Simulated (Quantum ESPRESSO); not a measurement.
## A self-consistent single point of ZnSn₄O₈ (Cm, 13 atoms in the cell) with Quantum ESPRESSO

Computed with LDA (PZ), GBRV 1.5 ultrasoft (LDA) pseudopotentials (plane waves; Quantum ESPRESSO).

Input as run:

```fortran
&CONTROL
   calculation = 'scf'
   prefix = 'zn(sno2)4'
   outdir = './tmp'
   pseudo_dir = './'
   tprnfor = .true.
   tstress = .true.
/
&SYSTEM
   ibrav = 0
   nat = 13
   ntyp = 3
   ecutwfc = 50
   ecutrho = 250
   occupations = 'smearing'
   smearing = 'gaussian'
   degauss = 0.0036749
/
&ELECTRONS
   conv_thr = 1.0e-11
/
ATOMIC_SPECIES
Zn    65.3800  zn_lda_v1.uspp.F.UPF
Sn   118.7100  sn_lda_v1.4.uspp.F.UPF
O     15.9990  o_lda_v1.2.uspp.F.UPF
CELL_PARAMETERS {angstrom}
   7.9061300000    -1.6222750000     0.0000000000
   7.9061300000     1.6222750000     0.0000000000
  -5.8050890000     0.0000000000     7.8787540000
ATOMIC_POSITIONS {angstrom}
Zn    0.1596355091    0.0000000000    6.3543726761
Sn    7.5475659913    0.0000000000    3.4031490028
Sn   -2.9962885331    0.0000000000    6.2083793645
Sn   12.6698244642    0.0000000000    1.3003883477
Sn    2.4920298979    0.0000000000    3.8358501724
O    11.4531411978    0.0000000000    3.0946169961
O     5.9557371207    0.0000000000    2.1256090417
O     3.6404820496    0.0000000000    5.5548367202
O    -1.0568560561    0.0000000000    4.6174225692
O     0.7545825699    0.0000000000    2.5791101219
O     7.8941730848    0.0000000000    7.3643501513
O     9.2437156424    0.0000000000    4.7356826668
O     3.6363069214    0.0000000000    0.7567543217
K_POINTS {automatic}
6 6 2  0 0 0
```

Output, abridged:

```
     Message from routine setup:
     using ibrav=0 with symmetry is DISCOURAGED, use correct ibrav instead
     G-vector sticks info
     --------------------
     sticks:   dense  smooth     PW     G-vecs:    dense   smooth      PW
     Sum        1833    1455    459                91117    65153   11591

     bravais-lattice index     =            0
     lattice parameter (alat)  =      15.2517  a.u.
     unit-cell volume          =    1363.8687 (a.u.)^3
     number of atoms/cell      =           13
     number of atomic types    =            3
     number of electrons       =       124.00
     number of Kohn-Sham states=           74
     kinetic-energy cutoff     =      50.0000  Ry
     charge density cutoff     =     250.0000  Ry
     scf convergence threshold =      1.0E-11
     mixing beta               =       0.7000
     number of iterations used =            8  plain     mixing
     Exchange-correlation= SLA  PZ   NOGX NOGC
                           (   1   1   0   0   0   0   0)

     crystal axes: (cart. coord. in units of alat)
               a(1) = (   0.979590  -0.201004   0.000000 )
               a(2) = (   0.979590   0.201004   0.000000 )
               a(3) = (  -0.719266   0.000000   0.976198 )

     reciprocal axes: (cart. coord. in units 2 pi/alat)
               b(1) = (  0.510417 -2.487511  0.376077 )
               b(2) = (  0.510417  2.487511  0.376077 )
               b(3) = ( -0.000000  0.000000  1.024382 )

     ./zn_lda_v1.uspp.F.UPF
     Pseudo is Ultrasoft, Zval = 20.0
     Using radial grid of  943 points,  6 beta functions with:
     Q(r) pseudized with  8 coefficients,  rinner =    1.100   1.100   1.100
                                                       1.100   1.100

     ./sn_lda_v1.4.uspp.F.UPF
     Pseudo is Ultrasoft + core correction, Zval = 14.0
     Using radial grid of  891 points,  6 beta functions with:
   [... lines left out ...]
         6        O      tau(   6) = (   1.4190744   0.0000000   0.3834312  )
         7        O      tau(   7) = (   0.7379316   0.0000000   0.2633686  )
         8        O      tau(   8) = (   0.4510653   0.0000000   0.6882589  )
         9        O      tau(   9) = (  -0.1309473   0.0000000   0.5721109  )
        10        O      tau(  10) = (   0.0934948   0.0000000   0.3195586  )
        11        O      tau(  11) = (   0.9781089   0.0000000   0.9124624  )
        12        O      tau(  12) = (   1.1453208   0.0000000   0.5867636  )
        13        O      tau(  13) = (   0.4505480   0.0000000   0.0937639  )

     number of k points=    26  Gaussian smearing, width (Ry)=  0.0037
                       cart. coord. in units 2pi/alat
        k(    1) = (   0.0000000   0.0000000   0.0000000), wk =   0.0277778
        k(    2) = (   0.0000000   0.0000000  -0.5121909), wk =   0.0277778
        k(    3) = (   0.0850696   0.4145851   0.0626795), wk =   0.1111111
   [... 23 lines left out ...]

     Dense  grid:    91117 G-vectors     FFT dimensions: (  80,  80,  96)

     Smooth grid:    65153 G-vectors     FFT dimensions: (  72,  72,  90)

     Initial potential from superposition of free atoms

     starting charge     119.9997, renormalised to     124.0000
     Self-consistent Calculation

     iteration #  1     ecut=    50.00 Ry     beta= 0.70
     Davidson diagonalization with overlap
     ethr =  1.00E-02,  avg # of iterations =  7.0

     total energy              =   -1255.61840707 Ry
     estimated scf accuracy    <     122.41680085 Ry

     iteration #  2     ecut=    50.00 Ry     beta= 0.70
     Davidson diagonalization with overlap
     ethr =  1.00E-02,  avg # of iterations = 10.4

     total energy              =   -1189.19181032 Ry
     estimated scf accuracy    <    1587.77714047 Ry

     iteration #  3     ecut=    50.00 Ry     beta= 0.70
     Davidson diagonalization with overlap
     ethr =  1.00E-02,  avg # of iterations =  8.9

     total energy              =   -1344.65892361 Ry
     estimated scf accuracy    <     134.09017674 Ry

   [... 23 blocks of this kind left out ...]

     iteration # 27     ecut=    50.00 Ry     beta= 0.70
     Davidson diagonalization with overlap
     ethr =  1.45E-13,  avg # of iterations =  2.0

     total energy              =   -1355.31225809 Ry
     estimated scf accuracy    <          5.8E-11 Ry

     iteration # 28     ecut=    50.00 Ry     beta= 0.70
     Davidson diagonalization with overlap
     ethr =  1.00E-13,  avg # of iterations =  2.0
     End of self-consistent calculation

          k = 0.0000 0.0000 0.0000 (  8117 PWs)   bands (ev):

  -116.7234 -71.4723 -71.3369 -71.3097 -14.8942 -14.6574 -14.3451 -14.3080
   -14.2873 -14.2776 -14.2331 -14.2088 -14.1308 -14.1210 -14.0687 -13.8632
   -13.8369 -13.8306 -13.7348 -13.6537 -13.5703 -13.5700 -13.5640 -13.5360
   -12.2238 -11.2934 -11.1630 -10.7203 -10.4957 -10.1151  -9.5831  -9.3970
    -0.7405  -0.7229  -0.2120   0.4646   0.5529   1.0525   1.2815   1.4186
     1.5757   2.0515   2.4284   2.5749   3.0490   3.0895   3.5683   3.6572
     3.6880   4.1209   4.2406   4.2716   4.5015   4.5774   4.6532   4.7548
     4.7681   5.0062   5.3088   5.5697   5.6583   5.8363   8.0651   9.3269
     9.9296  10.4199  10.7293  11.1887  12.1388  12.3335  12.5012  14.3066
    14.9164  14.9683

          k = 0.0000 0.0000-0.5122 (  8138 PWs)   bands (ev):

  -116.7234 -71.4724 -71.3369 -71.3097 -14.8943 -14.6569 -14.3456 -14.3088
   -14.2875 -14.2782 -14.2333 -14.2080 -14.1307 -14.1210 -14.0686 -13.8664
   -13.8368 -13.8305 -13.7346 -13.6538 -13.5703 -13.5700 -13.5621 -13.5360
   -12.2021 -11.3571 -11.1473 -10.7516 -10.4052 -10.1538  -9.6118  -9.3555
    -1.1112  -0.6317   0.0364   0.5532   0.7018   1.1046   1.2310   1.4184
     1.6050   2.0807   2.4029   2.5876   2.9700   3.0304   3.1411   3.6578
     3.7748   3.9628   4.1830   4.2489   4.4943   4.5728   4.6524   4.9019
     5.0123   5.0234   5.0425   5.5980   5.6430   6.4171   7.8948   9.3199
     9.5580  10.6620  10.8318  11.2065  11.9277  12.2718  12.5944  14.2385
    14.6643  15.2432

   [... 24 blocks of this kind left out ...]

     the Fermi energy is     7.5627 ev

!    total energy              =   -1355.31225809 Ry
     estimated scf accuracy    <          4.7E-12 Ry
     smearing contrib. (-TS)   =      -0.00000000 Ry
     internal energy E=F+TS    =   -1355.31225809 Ry

     The total energy is F=E-TS. E is the sum of the following terms:
     one-electron contribution =   -1005.25409506 Ry
     hartree contribution      =     574.73493952 Ry
     xc contribution           =    -268.87268502 Ry
     ewald contribution        =    -655.92041753 Ry

   [... lines left out ...]

     atom    1 type  1   force =    -0.01174907    0.00000000    0.00573856
     atom    2 type  2   force =     0.00424659    0.00000000    0.00489840
     atom    3 type  2   force =    -0.00827052    0.00000000   -0.00907467
     atom    4 type  2   force =    -0.00110321    0.00000000   -0.00132873
     atom    5 type  2   force =    -0.00077280    0.00000000    0.00283326
     atom    6 type  3   force =    -0.00765559    0.00000000   -0.00029935
     atom    7 type  3   force =    -0.00237908    0.00000000    0.00125018
     atom    8 type  3   force =     0.00731265    0.00000000   -0.00779574
     atom    9 type  3   force =     0.01045153    0.00000000    0.00146693
     atom   10 type  3   force =    -0.00288329    0.00000000    0.02095517
     atom   11 type  3   force =    -0.00442306    0.00000000   -0.00983103
     atom   12 type  3   force =    -0.00279171    0.00000000   -0.01303316
     atom   13 type  3   force =     0.02001756    0.00000000    0.00422019

     Total force =     0.042740     Total SCF correction =     0.000008

          total   stress  (Ry/bohr**3)                   (kbar)     P=      -95.90
  -0.00060688   0.00000000  -0.00002595          -89.28        0.00       -3.82
   0.00000000  -0.00072843  -0.00000000            0.00     -107.16       -0.00
  -0.00002595   0.00000000  -0.00062036           -3.82        0.00      -91.26

   JOB DONE.
```

The run converged in 28 iterations.

The starting cell comes from a database of computed structures (which also holds hypothetical and non-ambient phases and stackings), without a prior relaxation at this level. With a pressure of about -10 GPa the cell is away from its equilibrium volume at this level.

Cost on one core of a shared machine: roughly 30 min.
